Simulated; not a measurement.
Base system: MoS$_{2}$ in the 2H-MoS2 type structure (space group P6_3/mmc, No. 194; a = 3.1730 Å, c = 12.4366 Å; layered, stacked along the Cartesian z axis).

Perturbation: the layers are restacked (two layers a cell, second turned by 180° and shifted by [0, 0], start P6_3/mmc) and relaxed. This stacking is the 2H one again, so the crystal is the same as the base system.

Levels (PAW): r2SCAN+rVV10 (500 eV, no SOC); HSE06 (420 eV, no spin-orbit coupling).

The geometry is relaxed with r2SCAN+rVV10.

```
Item                     Value
---------------------  -------
r2SCAN+rVV10 band gap  1.01 eV
```

With HSE06 at the same geometry, the band gap goes up by 0.46 eV (1.01 eV → 1.47 eV).

Single points use the geometry relaxed with r2SCAN+rVV10. HSE06 gaps are upper bounds (no full band path). Relaxations started from symmetric cells, and stability against distortions was not tested. The relaxation includes dispersion (rVV10); the HSE06 single point has no dispersion term.
